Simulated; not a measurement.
Adsorption energy and surface dipole of Cl on the 1x1 (0001) surface of TiB2 (cut with top plane 2 B), one in a 2x2 cell, started at the site 'top B', worked from the runs' numbers; total energies count from the potentials' own zero.

The numbers are results of RPBE, at the PBE geometry (plane waves to 420 eV, PAW), not measurements.

Model: 45-atom slab, 9.5 Å thick at the start under the adsorbate (thin: gaps and levels are the slab's own), 5x5x1 mesh, Fermi-Dirac 0.1 eV, dipole correction, single point; on the structure that PBE left under its start's symmetry; no spin, no spin-orbit, no U, no dispersion correction. At the end it is bonded to B. In PBE it is, or lies within 0.03 eV of, the lowest of the starts that converged; the order may differ at this level.

```
quantity                                                            value
----------------------------------------------------------  -------------
slab with the adsorbate                                     -36183.575 eV
clean slab, same cell and mesh                              -35098.940 eV
reference, ½ Cl2(g)                                          -1083.309 eV
area of the cell                                                 31.85 Å²
change of the step from the bottom to the top vacuum level      -0.007 eV
```

Q: What is the adsorption energy against this reference?

A: E(slab + adsorbate) − E(slab) − E(reference) = -1.33 eV, so in this state the adsorbate is more stable than in the reference, at a coverage of 3.14 a nm².
